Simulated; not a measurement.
What uniaxial strain ε_xx = +2.85 % does to BN

Start from BN in the h-BN type structure (space group P6_3/mmc, No. 194; a = 2.5058 Å, c = 6.6162 Å; layered, stacked along the Cartesian z axis). Axes: x lies along a and z along c of the hexagonal cell.

One thing is altered: the cell is stretched by 2.85 % along x with no lateral relaxation; the atoms relax in the strained cell.

Computed with Kohn–Sham DFT with the PBE-D3(BJ) functional, run with PAW and 420 eV plane waves, spin-orbit coupling left out, earlier PAW set. Settings: 15×15×5 k-points, 0.05 eV Fermi–Dirac smearing.

```json
[
 {"quantity": "volume per atom", "base": "8.99 Å³", "changed": "9.25 Å³", "shift": "+0.26 Å³"},
 {"quantity": "space group", "base": "P6_3/mmc (No. 194)", "changed": "Cmcm (No. 63)", "shift": "–"},
 {"quantity": "shortest interatomic distance", "base": "1.447 Å", "changed": "1.454 Å", "shift": "+0.007 Å"},
 {"quantity": "energy relative to the base (free energy F)", "base": "0 meV/atom", "changed": "+19 meV/atom", "shift": "+19 meV/atom"},
 {"quantity": "pressure (mean of the normal stresses, compression positive)", "base": "-0.01 GPa", "changed": "-9.44 GPa", "shift": "-9.435 GPa"},
 {"quantity": "band gap", "base": "4.24 eV", "changed": "4.09 eV", "shift": "-0.15 eV"},
 {"quantity": "gap character", "base": "–", "changed": "indirect, k = (0.267, 1/3, 0) in the run's primitive reciprocal basis → S", "shift": "–"},
 {"quantity": "smallest direct gap", "base": "4.64 eV", "changed": "4.46 eV", "shift": "-0.18 eV"},
 {"quantity": "largest internal atomic displacement", "base": "–", "changed": "0.029 Å", "shift": "–"},
 {"quantity": "stress (xx, yy, zz, yz, xz, xy; compression positive)", "base": "–", "changed": "(-23.22, -5.14, 0.03, 0.00, 0.00, 0.00) GPa", "shift": "–"}
]
```

Final structure:

```
BN
1.0
    2.57722     0.00000     0.00000
   -1.28861     2.17009     0.00000
    0.00000     0.00000     6.61621
B N
2 2
Direct
  0.33823   0.67647   0.25000
  0.66177   0.32353   0.75000
  0.32676   0.65352   0.75000
  0.67324   0.34648   0.25000
```

Cost of the whole job for the changed cell (relaxation, final SCF and bands): around 40 core-seconds (rough).

No phonon test of stability was made. k-point labels follow each cell's own Brillouin zone.
